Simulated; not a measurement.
Results of BLYP (PAW) for MgB4 (Pnma, No. 62).

Settings: plane-wave cutoff 520 eV, 8×6×6 k mesh (along the axes of the cell as run), Fermi–Dirac smearing 0.01 eV, scalar-relativistic PAW data made under PBE.

Cell (relaxed at this level):

```cif
data_B16Mg4
_chemical_formula_sum 'Mg4 B16'
_space_group_name_H-M_alt 'P 1'
_space_group_IT_number 1
_cell_length_a 4.41117
_cell_length_b 5.59573
_cell_length_c 7.37034
_cell_angle_alpha 90.000
_cell_angle_beta 90.000
_cell_angle_gamma 90.000
loop_
_space_group_symop_operation_xyz
  'x, y, z'
loop_
_atom_site_label
_atom_site_type_symbol
_atom_site_fract_x
_atom_site_fract_y
_atom_site_fract_z
_atom_site_occupancy
Mg1 Mg 0.25000 0.53251 0.86261 1
Mg2 Mg 0.25000 0.03251 0.63739 1
Mg3 Mg 0.75000 0.46749 0.13739 1
Mg4 Mg 0.75000 0.96749 0.36261 1
B1 B 0.25000 0.72185 0.15040 1
B2 B 0.25000 0.22185 0.34960 1
B3 B 0.75000 0.27815 0.84960 1
B4 B 0.75000 0.77815 0.65040 1
B5 B 0.25000 0.04933 0.14955 1
B6 B 0.25000 0.54933 0.35045 1
B7 B 0.75000 0.95067 0.85045 1
B8 B 0.75000 0.45067 0.64955 1
B9 B 0.05855 0.63077 0.56357 1
B10 B 0.44145 0.13077 0.93643 1
B11 B 0.55855 0.36923 0.43643 1
B12 B 0.94145 0.86923 0.06357 1
B13 B 0.94145 0.36923 0.43643 1
B14 B 0.55855 0.86923 0.06357 1
B15 B 0.44145 0.63077 0.56357 1
B16 B 0.05855 0.13077 0.93643 1
```

Task: What does this level give for the bulk modulus, band gap, smallest direct gap on the k points sampled and pressure derivative B′ of the bulk modulus?

Result: 
- bulk modulus: 150 GPa
- band gap: 0.37 eV (indirect)
- smallest direct gap on the k points sampled: 0.60 eV
- pressure derivative B′ of the bulk modulus: 3.7

Note: the bulk modulus comes from volumes at which shape and atoms were relaxed.

The computed numbers hold no vibrational or temperature effects.

It cost roughly 60 core-minutes of CPU time.
